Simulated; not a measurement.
## A computed series for CoSi2: point defects

Consider a 9-atom supercell of CoSi2 (space group Fm-3m, No. 225; a = 5.3597 Å; non-magnetic) at its relaxed geometry.

One neutral defect a cell, atoms relaxed at fixed cell.

Method: plane-wave PAW DFT at the PBE level (unnamed code 420 eV), without spin-orbit coupling.

```tsv
change	largest displacement of a host atom from its site in the perfect cell	pressure
perfect supercell	–	0.0 GPa
Co interstitial (started 2.07 Å from the nearest host atom), off-centre start	0.15 Å	7.4 GPa
Si on a Co site (antisite), symmetric start	0.17 Å	13.3 GPa
Li interstitial (started 2.32 Å from the nearest host atom), symmetric start	0.13 Å	8.0 GPa
Co on a Si site (antisite), symmetric start	0.03 Å	-0.4 GPa
```

CoSi2 itself is a non-magnetic metal; other magnetic states of the defect cells were not ruled out. In so small a cell the defect repeats every few ångströms: this is an ordered compound, not a dilute defect. The Co interstitial started off the symmetric site (space group C2) and relaxed to a more symmetric structure (P-3m1). The other defects started on symmetric sites and kept their symmetry, so they may sit on a saddle. Seeded moments were not kept for Co interstitial (started 2.07 Å from the nearest host atom), the base, Si on a Co site (antisite) and Li interstitial (started 2.32 Å from the nearest host atom). Spin-polarised in the final run: Co interstitial (started 2.07 Å from the nearest host atom), Si on a Co site (antisite), Li interstitial (started 2.32 Å from the nearest host atom) and Co on a Si site (antisite); the other runs are not. An odd electron count without spin: CoSi2.
